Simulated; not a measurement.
A structure of Y 3C with twin stacking, 10 layers (in a parent form that need not be the stable one) off equilibrium:

```
CELL_PARAMETERS angstrom
      3.57989     0.00000     0.00000
     -1.78994     3.10027     0.00000
      0.00000     0.00000    29.22965
ATOMIC_POSITIONS crystal
  Y  0.00000 0.00000 0.00000
  Y  0.33333 0.66667 0.10000
  Y  0.66667 0.33333 0.20000
  Y  0.00000 0.00000 0.30000
  Y  0.33333 0.66667 0.40000
  Y  0.66667 0.33333 0.50000
  Y  0.33333 0.66667 0.60000
  Y  0.00000 0.00000 0.70000
  Y  0.66667 0.33333 0.80000
  Y  0.33333 0.66667 0.90000
```

The numbers are results of PBE (plane waves to 420 eV, PAW), not measurements. Spin–orbit coupling is left out. Its k-point mesh 21×21×2, Fermi–Dirac width 0.05 eV.

**Question.** What forces act on the atoms (eV/Å, in the order given), and what is the pressure?

**Answer.** 
| atom | Fx | Fy | Fz |
|---|---|---|---|
| Y1 | 0.000 | 0.000 | 0.000 |
| Y2 | 0.000 | 0.000 | -0.056 |
| Y3 | 0.000 | 0.000 | 0.012 |
| Y4 | 0.000 | 0.000 | -0.012 |
| Y5 | 0.000 | 0.000 | 0.056 |
| Y6 | 0.000 | 0.000 | 0.000 |
| Y7 | 0.000 | 0.000 | -0.056 |
| Y8 | 0.000 | 0.000 | 0.012 |
| Y9 | 0.000 | 0.000 | -0.012 |
| Y10 | 0.000 | 0.000 | 0.056 |

Pressure: 0.01 GPa.
